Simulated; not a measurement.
# Ag2O, response to strain

Take Ag2O (space group Pn-3m, No. 224) as the base.

```xyz
6
Lattice="4.7067 0.0000 0.0000 0.0000 4.7067 0.0000 0.0000 0.0000 4.7067" Properties=species:S:1:pos:R:3 pbc="T T T"
Ag     3.5300     1.1767     3.5300
Ag     1.1767     3.5300     3.5300
Ag     3.5300     3.5300     1.1767
Ag     1.1767     1.1767     1.1767
O      0.0000     0.0000     0.0000
O      2.3534     2.3534     2.3534
```

Cartesian axes are those of the cell as printed.

Strains are applied to the cell and any free atomic positions relax; under biaxial strain the out-of-plane vector relaxes too.

All numbers come from PBEsol (plane waves to 420 eV, PAW, spin-orbit coupling left out).

Notes on the quantities. pressure: mean of the normal stresses, compression positive; energy relative to the base: free energy F.

| variant | shortest interatomic distance | pressure | energy relative to the base |
|---|---|---|---|
| base | 3.851 bohr | 0.0 GPa | 0 meV/atom |
| biaxial strain +0.60 %, plane normal [001], relaxed out of plane | 3.852 bohr | 0.0 GPa | 0.0 meV/atom |
| biaxial strain +1.20 %, plane normal [001], relaxed out of plane | 3.853 bohr | -0.1 GPa | +0.1 meV/atom |
| biaxial strain +1.80 %, plane normal [001], relaxed out of plane | 3.854 bohr | -0.1 GPa | +0.2 meV/atom |
| biaxial strain +2.40 %, plane normal [001], relaxed out of plane | 3.855 bohr | -0.1 GPa | ? |
| biaxial strain +3.00 %, plane normal [001], relaxed out of plane | ? | -0.1 GPa | +0.7 meV/atom |

Task: Complete the table.

Result: 
- biaxial strain +2.40 %, plane normal [001], relaxed out of plane, energy relative to the base: +0.4 meV/atom
- biaxial strain +3.00 %, plane normal [001], relaxed out of plane, shortest interatomic distance: 3.856 bohr

The mesh was chosen for an insulator and is coarse for the gapless case. Whether these cells are dynamically stable was not tested. PBEsol gives unstrained Ag2O no gap, though the real compound is a semiconductor: semilocal functionals underestimate gaps. The final runs are not spin-polarised.

The program is a code for electronic structure.
